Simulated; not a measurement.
Surface: beta-cristobalite SiO2(111) with single silanols, 2x2 cell, lowest Si atoms H-capped and held; cell 10.3 x 10.3 Å at 60°; in-plane lattice constant set by hand; about 7 Å thick over the host's atoms, 24 atoms held. Level of theory: PBE-D3(BJ) (plane waves to 420 eV, PAW). k mesh 1 x 1 x 1. The slab states were run without spin polarisation. Results hold for this slab, coverage and mesh. All energies are electronic energies at 0 K, without vibrations. Each state was relaxed from one prepared geometry.

End state of this step: the surface fragment of TMG exchanges a second ligand with a neighbouring O-H group. Atoms near the product:

```
atom     x (Å)   y (Å)   z (Å)
------  ------  ------  ------
Si(0)    0.088   0.095   7.582
Si(5)    0.103  -3.060   6.755
Si(8)    5.510  -0.171   7.651
Si(12)   2.754  -4.779   7.596
Si(13)   5.286  -3.195   6.651
O(16)    0.258  -1.506   7.252
O(17)    1.606   0.723   7.520
O(21)    4.221   0.430   6.856
O(29)    1.366  -3.940   7.325
O(35)    5.749  -1.688   7.099
O(41)    3.969  -3.677   7.483
O(48)   -0.606   0.519   8.994
H(49)    2.739  -1.854   9.097
O(50)    2.851  -5.601   8.999
O(54)    5.283  -0.141   9.272
H(55)    4.512  -0.631   9.601
Ga(a0)   8.354   1.619   9.591
C(a1)    2.451  -1.648  10.134
H(a2)    2.198  -0.588  10.251
H(a3)    3.260  -1.933  10.819
H(a4)    1.569  -2.253  10.368
C(a9)    7.564   1.142  11.297
H(a10)   7.608   0.056  11.423
H(a11)   8.123   1.634  12.104
H(a12)   6.523   1.475  11.312
```

Task: What energy does it take to move CH4 into the gas, one a cell, with the surface relaxed behind it, and what are its closest contacts before it leaves?

Result: 0.23 eV. Its closest contacts to the rest of the cell: H(a3)...H(55) 2.18 Å, H(49)...H(55) 2.21 Å, C(a1)...H(55) 2.36 Å.

Here TMG is trimethylgallium. The cristobalite slab is an idealised model of a hydroxylated silica surface, not a relaxed bulk phase.
